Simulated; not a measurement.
# ZrN under a change: strain tensor (xx, yy, zz, yz, xz, xy) = (−0.88, +1.76, −0.38, +0.76, +0.37, −1.01) %

Base system: ZrN in the rock salt structure (space group Fm-3m, No. 225; a = 4.5531 Å; relaxed with 0.1 eV smearing). Axes: x, y, z lie along the cube axes.

One thing is altered: the symmetric strain tensor [-0.0088 -0.0100 0.0037; -0.0100 0.0176 0.0076; 0.0037 0.0076 -0.0038], atoms relaxed at fixed cell.

All numbers come from PBEsol, no SOC, earlier PAW set. Γ-centred 22×22×22 mesh, Fermi–Dirac width 0.1 eV.

```json
[
 {"quantity": "volume per atom", "base": "11.80 Å³", "changed": "11.85 Å³", "shift": "+0.05 Å³"},
 {"quantity": "shortest interatomic distance", "base": "2.277 Å", "changed": "2.257 Å", "shift": "-0.020 Å"},
 {"quantity": "energy relative to the base (free energy F)", "base": "0 meV/atom", "changed": "+9.8 meV/atom", "shift": "+9.8 meV/atom"},
 {"quantity": "pressure (mean of the normal stresses, compression positive)", "base": "0.0 GPa", "changed": "-0.9 GPa", "shift": "-0.9 GPa"},
 {"quantity": "band gap", "base": "zero", "changed": "zero", "shift": "–"},
 {"quantity": "stress (xx, yy, zz, yz, xz, xy; compression positive)", "base": "–", "changed": "(3.9, -7.9, 1.4, -1.8, -0.9, 2.5) GPa", "shift": "–"}
]
```

Cost of the whole job for the changed cell (relaxation, final SCF and bands): around 2.8 core-minutes (rough).

Whether these cells are dynamically stable was not tested. All final runs are without spin polarisation. An odd electron count without spin: ZrN.
